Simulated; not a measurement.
A computed series for Li2S: response to strain

The parent structure is Li2S in the anti-fluorite structure (space group Fm-3m, No. 225; a = 5.706 Å). Axes: x, y, z lie along the cube axes.

Strains are applied to the cell and any free atomic positions relax; under biaxial strain the out-of-plane vector relaxes too.

Method: PBE (plane waves to 420 eV, PAW, no spin-orbit coupling).

```json
[
 {"biaxial strain, plane normal [001], relaxed out of plane (%)": "-3", "band gap (eV)": "3.24"},
 {"biaxial strain, plane normal [001], relaxed out of plane (%)": "-2.5", "band gap (eV)": "3.27"},
 {"biaxial strain, plane normal [001], relaxed out of plane (%)": "-2", "band gap (eV)": "3.30"},
 {"biaxial strain, plane normal [001], relaxed out of plane (%)": "-1.5", "band gap (eV)": "3.32"},
 {"biaxial strain, plane normal [001], relaxed out of plane (%)": "-1", "band gap (eV)": "3.35"},
 {"biaxial strain, plane normal [001], relaxed out of plane (%)": "-0.5", "band gap (eV)": "?"},
 {"biaxial strain, plane normal [001], relaxed out of plane (%)": "0", "band gap (eV)": "3.39"}
]
```

Task: Fit E_g = E₀ + Dε (ε in %) to the rows shown and predict the withheld row.

Result: Least squares on the printed values gives E₀ = 3.40 eV, D = 50.0 meV per % of strain (largest residual 0.01 eV); this predicts 3.37 eV, and the run gives 3.37 eV, in agreement.

Whether these cells are dynamically stable was not tested.

The program is an electronic-structure code.
